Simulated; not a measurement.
**A computed series for InN: point defects**

Start from a 16-atom supercell of InN in the wurtzite structure (space group P6_3mc, No. 186; a = 3.581 Å, c = 5.788 Å) at its relaxed geometry.

One neutral defect a cell, atoms relaxed at fixed cell.

Levels (PAW): PBE (420 eV, spin-orbit coupling left out); r2SCAN (500 eV, without spin-orbit coupling).

The base cell above is that of PBE; each level relaxes its own structures. The starting distances in the table are those in the r2SCAN cell.

| case | pressure, PBE | pressure, r2SCAN |
|---|---|---|
| Li interstitial (started 2.26 Å from the nearest host atom) | 4.3 GPa | 4.8 GPa |
| Li interstitial (started 2.17 Å from the nearest host atom) | 4.3 GPa | … |
| H interstitial (started 2.17 Å from the nearest host atom) | 1.0 GPa | … |

Problem. Complete the table.

Solution. 
- Li interstitial (started 2.17 Å from the nearest host atom), pressure, r2SCAN: 4.8 GPa
- H interstitial (started 2.17 Å from the nearest host atom), pressure, r2SCAN: 1.3 GPa

PBE lies below r2SCAN in every row, by up to 0.5 GPa. Both put Li well above H. The two Li starts relax to the same structure, so they share one pressure at each level.

The cell is small, so the values are those of an ordered compound at a high defect concentration; dilute-limit values will differ. The mesh was chosen for an insulator and is coarse for these defect cells, which are all gapless: each has an odd number of electrons and no spin polarisation. All final runs are without spin polarisation.
